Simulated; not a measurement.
A periodic model of liquid or glassy (it is in mid-quench) Si26O36C8: The frame is taken from the quench, at a set temperature of 2392 K (mean kinetic temperature of the ramp that ends there 2868 K), run with the CHGNet potential and a short-range wall. O atoms were pushed apart under 1.9 Å during the dynamics, to hinder bonds among them. The volume is set by the preparation, not predicted. It is a model cell: composition and starting density were chosen by hand, and all elements were melted together. Levels lie close to the Fermi energy in this frame, and no moments were tried. The stretch lasted under a few ps.

```
C4O18Si13
1.0
    9.95673     0.00000     0.00000
    0.00000     9.95673     0.00000
    0.00000     0.00000     9.95673
Si O C
26 36 8
Direct
  0.67682   0.35198   0.45811
  0.33693   0.46666   0.07303
  0.96516   0.05946   0.49768
  0.08572   0.87398   0.44494
  0.59262   0.33815   0.03801
  0.62415   0.28204   0.76406
  0.59561   0.94524   0.28381
  0.87206   0.21940   0.29618
  0.44783   0.75711   0.30858
  0.25865   0.15881   0.50232
  0.41693   0.20161   0.36344
  0.49627   0.43394   0.28709
  0.90276   0.65027   0.45536
  0.09844   0.78770   0.06136
  0.69601   0.74396   0.78133
  0.44364   0.12458   0.80460
  0.47482   0.82844   0.75690
  0.95028   0.19035   0.79560
  0.10212   0.54178   0.32824
  0.30318   0.72232   0.97037
  0.15051   0.14349   0.99550
  0.72515   0.94222   0.55815
  0.06276   0.43097   0.60701
  0.82214   0.85178   0.08078
  0.21033   0.71761   0.59045
  0.79853   0.12303   0.00500
  0.34593   0.80699   0.67302
  0.81434   0.24392   0.87138
  0.73867   0.28371   0.59573
  0.00792   0.09775   0.91753
  0.15630   0.03263   0.46889
  0.48077   0.05354   0.26986
  0.05790   0.35770   0.76324
  0.77923   0.57989   0.22309
  0.15030   0.27698   0.08929
  0.13376   0.39381   0.25727
  0.44574   0.38352   0.98660
  0.61124   0.16018   0.03028
  0.59239   0.94067   0.46370
  0.33089   0.12666   0.93762
  0.94995   0.14234   0.64045
  0.04537   0.80732   0.61382
  0.82853   0.96436   0.95359
  0.13593   0.71743   0.90469
  0.27134   0.99567   0.15269
  0.75291   0.80045   0.62713
  0.74039   0.94488   0.21216
  0.53875   0.23847   0.44259
  0.55600   0.32290   0.18493
  0.31918   0.11089   0.67293
  0.49733   0.97487   0.81762
  0.78086   0.33984   0.31966
  0.93275   0.74644   0.11155
  0.52458   0.59350   0.77309
  0.18234   0.55649   0.63159
  0.34570   0.56529   0.94648
  0.59690   0.47640   0.39608
  0.46852   0.55803   0.17224
  0.35815   0.84809   0.42694
  0.35473   0.35760   0.33674
  0.82381   0.20242   0.14008
  0.15031   0.29235   0.50085
  0.21722   0.69801   0.28254
  0.65391   0.43484   0.85884
  0.15311   0.99940   0.11943
  0.18330   0.39163   0.13782
  0.63583   0.55468   0.79777
  0.25113   0.73196   0.14429
  0.23228   0.76542   0.41114
  0.79598   0.64062   0.31911
```

All values below come from PBE, scalar-relativistic without spin-orbit coupling (plane waves to 420 eV, PAW). Sampling: the zone centre alone; Fermi-Dirac width 0.1 eV; no spin polarisation. One k-point is coarse where levels lie close to the Fermi energy, as here: forces can move by some tenths of an eV/Å on a denser mesh.

**Question.** What static pressure (without the ions' kinetic part) does the frame have on this sampling and cutoff?

**Answer.** 5.03 GPa

**Question.** Give the DFT forces beside those of the CHGNet potential, and the mean absolute difference of the components.

**Answer.** 
```tsv
atom	Fx	Fy	Fz	Fx CHGNet	Fy CHGNet	Fz CHGNet
Si1	0.29	-3.56	0.17	0.78	-4.23	-0.04
Si2	1.91	2.72	-0.80	3.29	1.71	-1.01
Si3	-2.45	0.61	-0.82	-1.02	0.88	-0.39
Si4	-3.37	-1.12	0.79	-1.79	-0.43	1.07
Si5	0.21	-1.63	-6.29	0.83	-2.50	-6.49
Si6	1.77	1.06	-1.02	1.66	0.14	-1.40
Si7	-1.88	-1.26	2.02	-1.27	-1.12	1.63
Si8	3.85	-3.60	-0.12	2.29	-2.79	-0.27
Si9	-0.68	-0.14	-0.14	-0.16	0.69	-0.06
Si10	-1.75	0.85	5.34	-0.60	1.04	4.51
Si11	-1.87	-3.84	-4.36	-2.10	-3.21	-2.91
Si12	-3.47	2.09	-3.40	-3.21	0.30	-3.14
Si13	2.47	-0.06	2.64	1.12	-0.46	0.47
Si14	-1.69	0.67	-0.75	-1.41	0.34	-1.11
Si15	0.22	-0.11	0.37	0.17	0.51	-0.09
Si16	-5.04	0.38	-0.37	-5.24	0.81	0.18
Si17	0.60	-1.78	3.79	1.51	-0.76	0.88
Si18	2.78	4.73	-3.62	2.47	3.41	-2.50
Si19	-0.72	1.58	2.15	-0.49	1.14	0.89
Si20	1.69	-0.46	-2.50	-0.53	-1.02	-1.80
Si21	4.44	-1.13	0.23	4.09	-2.11	-1.72
Si22	0.60	2.31	-0.39	0.12	1.32	-0.63
Si23	1.84	-0.91	-0.44	1.93	-1.98	0.82
Si24	-5.03	0.53	-1.32	-3.96	2.42	-0.13
Si25	-1.27	-0.40	3.50	-0.54	-0.45	2.70
Si26	-4.52	0.52	-1.61	-3.62	0.16	-1.06
O27	-4.37	-2.24	-2.91	-3.11	-1.77	-1.38
O28	-0.14	-2.69	0.33	-0.04	-1.80	0.31
O29	-2.04	1.93	0.90	-1.83	1.86	0.63
O30	2.06	1.50	-0.91	1.55	1.35	-0.14
O31	-0.60	0.57	0.45	-0.74	-0.57	0.23
O32	-1.17	3.89	0.26	-1.12	3.25	0.03
O33	-1.95	-2.51	0.12	-1.62	-1.57	-0.57
O34	-1.61	-1.51	-3.37	-1.06	-1.70	-3.32
O35	-1.18	-2.92	-2.80	-1.07	-1.96	-1.41
O36	-1.95	1.85	1.48	-0.87	2.00	1.44
O37	-0.07	-3.52	-0.43	-0.71	-2.66	-0.13
O38	3.09	0.75	-3.13	2.42	0.39	-3.14
O39	1.28	-0.43	-1.46	1.47	-0.06	-0.51
O40	-2.24	1.03	-0.73	-2.19	1.10	-0.66
O41	0.58	-0.72	1.34	0.22	-0.85	0.96
O42	4.77	-0.12	-1.40	2.93	-0.08	-1.81
O43	-0.92	1.27	1.95	-0.90	-0.08	1.86
O44	0.09	2.03	2.35	0.51	1.60	2.05
O45	-0.38	-0.14	1.62	-1.98	-0.08	0.61
O46	0.45	-2.19	1.05	-0.17	-1.59	1.08
O47	2.00	-0.33	-1.20	1.73	-1.14	-1.34
O48	7.15	2.13	3.58	6.04	1.71	3.01
O49	0.70	-0.15	6.01	0.28	0.46	6.00
O50	1.02	1.62	-1.62	0.69	1.39	-1.80
O51	1.40	0.77	-0.09	0.95	-0.47	0.20
O52	-2.64	2.76	3.81	-2.24	2.66	3.51
O53	3.99	-0.58	-0.10	3.55	-0.16	-0.18
O54	-4.99	1.33	-2.88	-5.63	2.18	-2.52
O55	0.48	1.16	-0.26	0.02	0.75	-0.53
O56	-2.20	2.00	-0.83	-2.04	2.89	-0.43
O57	1.06	2.66	3.39	0.75	3.01	3.13
O58	-1.37	-2.01	1.36	-1.53	-1.08	1.77
O59	-1.05	-1.24	-1.82	-0.88	-2.05	-1.98
O60	1.90	0.19	-1.01	1.53	0.81	-1.05
O61	2.13	-0.28	0.06	2.42	-0.62	0.01
O62	0.54	-0.70	1.54	0.07	0.34	1.55
C63	1.11	-2.86	-0.24	0.55	-1.80	-2.08
C64	1.14	-4.48	1.67	0.94	-1.28	2.16
C65	0.18	-0.71	-1.88	1.60	0.00	-0.80
C66	1.57	0.93	-1.25	-0.01	0.18	-0.78
C67	2.97	1.31	1.24	4.03	-1.34	1.04
C68	-0.86	-0.42	2.45	-0.92	-0.47	4.23
C69	1.82	2.00	0.28	1.78	1.90	0.16
C70	-0.66	1.00	0.02	0.31	1.55	2.17
```
(forces in eV/Å)
Mean absolute difference 0.625 eV/Å against an r.m.s. DFT component of 2.18 eV/Å.
